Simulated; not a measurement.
This input is the reference run, Cs2SnI6 (space group Fm-3m, No. 225), computed with PBE, PAW, 420 eV (no spin-orbit coupling):

Input:
```yaml
crystal:
  lattice:
    - [0, 6.0165358197, 6.0165358197]
    - [6.0165358197, 0, 6.0165358197]
    - [6.0165358197, 6.0165358197, 0]
  atoms:
    - { symbol: Cs, position: [0.25, 0.25, 0.25] }
    - { symbol: Cs, position: [0.75, 0.75, 0.75] }
    - { symbol: Sn, position: [0, 0, 0] }
    - { symbol: I, position: [0.7580728583, 0.2419271417, 0.2419271417] }
    - { symbol: I, position: [0.2419271417, 0.7580728583, 0.7580728583] }
    - { symbol: I, position: [0.2419271417, 0.7580728583, 0.2419271417] }
    - { symbol: I, position: [0.7580728583, 0.2419271417, 0.7580728583] }
    - { symbol: I, position: [0.2419271417, 0.2419271417, 0.7580728583] }
    - { symbol: I, position: [0.7580728583, 0.7580728583, 0.2419271417] }
basis: { ecutwfc: 420, ecutrho_ratio: 4, xc_grid: 2, fft_grid_basis: typed }
kpoints: { mp_grid: { grid: [5, 5, 5] } }
hamiltonian:
  xc: pbe
  dispersion: none
  pseudopotentials: { kind: paw }
scf: { occupations: { method: fermi_dirac, width: 0.05 }, convergence: { dr2_threshold: 0.0000000009 } }
output: { forces: true, stress: true }
```

Question: Write the input for this change: biaxial strain −1.64 %, plane normal [001], relaxed out of plane (Cartesian); in-plane vectors clamped, the third vector and the atoms free.

Answer: 
Input:
```yaml
crystal:
  lattice:
    - [8.3691244232, 0, 0]
    - [0, 8.3691244232, 0]
    - [4.1845622116, -4.1845622116, 6.0658714134]
  atoms:
    - { symbol: Cs, position: [0.75, 0.75, 0.5] }
    - { symbol: Cs, position: [0.25, 0.25, 0.5] }
    - { symbol: Sn, position: [0, 0, 0] }
    - { symbol: I, position: [0.7580728583, 0.7580728583, 0] }
    - { symbol: I, position: [0.2419271417, 0.2419271417, 0] }
    - { symbol: I, position: [0.2419271417, 0.7580728583, 0] }
    - { symbol: I, position: [0.7580728583, 0.2419271417, 0] }
    - { symbol: I, position: [0.7580728583, 0.2419271417, 0.4838542834] }
    - { symbol: I, position: [0.2419271417, 0.7580728583, 0.5161457166] }
basis: { ecutwfc: 420, ecutrho_ratio: 4, xc_grid: 2, fft_grid_basis: typed }
kpoints: { mp_grid: { grid: [5, 5, 5] } }
hamiltonian:
  xc: pbe
  dispersion: none
  pseudopotentials: { kind: paw }
scf: { occupations: { method: fermi_dirac, width: 0.05 } }
relax: { f_tol: 0.005, max_steps: 50, cell: { stress_tol: 0.01, fix: [a, b, gamma] } }
output: { forces: true, stress: true }
checkpoint: { write: state.ck, write_every: 1000 }
```
This is the input that was run; other choices of cell and start would serve too.

Stability against distortions was not tested.
